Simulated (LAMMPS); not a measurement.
Quenches at 1e+13 K/s across the composition of Ag (fcc) with a share x of Ag sites Pt; each row starts from its own melt temperature.

Method: classical MD, pair style eam, the elements' _u3.eam files (universal-3 set of Foiles, Baskes and Daw); code LAMMPS.

```csv
x,density,state
0.25,12.7 g/cm³ (one sample),glass
0.5,15.5 g/cm³ (one sample),glass
0.75,18.4 g/cm³ (one sample),partly crystallised
```

Caution (row 0.75): the cell keeps the atom count and shape of the starting crystal, which eases freezing.
